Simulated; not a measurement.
Consider a 48-atom cell of (Zr,Ti)O2 started in the monoclinic (baddeleyite) structure, site fractions Zr 0.250, Ti 0.750, short-range order +0.05 in the first shell of the mixed sites (0 is random, a negative value favours unlike neighbours), space group Pc at the end. Its start:

```
CELL_PARAMETERS angstrom
     10.24709     0.00000    -3.20692
      0.00000    10.84734     0.00000
     -0.75372     0.00000     5.53920
ATOMIC_POSITIONS crystal
  Ti 0.13184 0.19480 0.76448
  Ti 0.12649 0.68961 0.74342
  Ti 0.61804 0.19250 0.73638
  Zr 0.62246 0.69865 0.75575
  Ti 0.37287 0.30530 0.25267
  Ti 0.36782 0.81007 0.23916
  Zr 0.87846 0.30068 0.24957
  Ti 0.88020 0.80824 0.25809
  Ti 0.36782 0.43993 0.73916
  Ti 0.37287 0.94470 0.75267
  Ti 0.88020 0.44176 0.75809
  Zr 0.87846 0.94932 0.74957
  Ti 0.13184 0.05520 0.26448
  Ti 0.12649 0.56039 0.24342
  Ti 0.61804 0.05750 0.23638
  Zr 0.62246 0.55135 0.25575
  O  0.03019 0.07731 0.87226
  O  0.02442 0.57010 0.84198
  O  0.51582 0.06981 0.83381
  O  0.51121 0.56358 0.83600
  O  0.47056 0.42114 0.14100
  O  0.47539 0.93210 0.14470
  O  0.98323 0.43464 0.14840
  O  0.98944 0.93206 0.18044
  O  0.47539 0.31790 0.64470
  O  0.47056 0.82886 0.64100
  O  0.98944 0.31794 0.68044
  O  0.98323 0.81536 0.64840
  O  0.03019 0.17269 0.37226
  O  0.02442 0.67990 0.34198
  O  0.51582 0.18019 0.33381
  O  0.51121 0.68642 0.33600
  O  0.26868 0.31664 0.83836
  O  0.27041 0.81694 0.84288
  O  0.76645 0.31928 0.83153
  O  0.77582 0.82654 0.86838
  O  0.23351 0.18359 0.16574
  O  0.22761 0.68318 0.15008
  O  0.72133 0.17262 0.13244
  O  0.73774 0.68176 0.17248
  O  0.23351 0.06641 0.66574
  O  0.22761 0.56682 0.65008
  O  0.72133 0.07738 0.63244
  O  0.73774 0.56824 0.67248
  O  0.27041 0.43306 0.34288
  O  0.26868 0.93336 0.33836
  O  0.77582 0.42346 0.36838
  O  0.76645 0.93072 0.33153
```

Level of theory: PBE (plane waves to 420 eV, PAW). Spin–orbit coupling is left out; the runs are not spin-polarised; PBE gaps are too small against experiment. Its k-point mesh 2×2×4, Fermi–Dirac width 0.01 eV.

Question: Predict the alloy's volume, bond lengths and gap.

Answer: 
| Property | Value |
|---|---|
| volume per atom | 12.40 Å³ |
| O–Ti bonds | 1.978 Å on average, from 1.897 to 2.099 (72) |
| O–Zr bonds | 2.083 Å on average, from 2.028 to 2.184 (24) |
| check of the structure type | not passed: over a tenth of the atoms count other neighbours than the ideal type within 1.2 times their shortest bond (scaled by covalent radii), so no mixing enthalpy is given |
| PBE gap over the mesh and listed points off it | 2.37 eV |
